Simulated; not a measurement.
The reference is a 32-atom supercell of SiC in the wurtzite structure (space group P6_3mc, No. 186; a = 3.076 Å, c = 5.048 Å) at its relaxed geometry.

The values are results of plane-wave PAW DFT at the PBEsol level (unnamed code 420 eV), without spin-orbit coupling, not measurements.

For the base:

* **Gap of the supercell**: 2.12 eV
* **Pressure**: 0.0 GPa

Now apply this change: a neutral O on a C site, atoms relaxed at fixed cell, starting from a slightly rattled geometry.

Problem. Predict the new largest displacement of a host atom from its site in the perfect cell, gap of the supercell, pressure, shift of the substituted atom off its lattice site and total moment of the cell.

Solution. The largest displacement of a host atom from its site in the perfect cell amounts to 0.49 Å; the gap of the supercell decreases by 1.17 eV (2.12 eV → 0.95 eV); the pressure goes from zero to 2.7 GPa; the shift of the substituted atom off its lattice site is 0.30 Å; the total moment of the cell amounts to 0.0 μB.

The cell is small, so the values are those of an ordered compound at a high defect concentration; dilute-limit values will differ. Seeded moments were not kept for O on a C site. The defect cell is spin-polarised and ends with 0.0 μB.
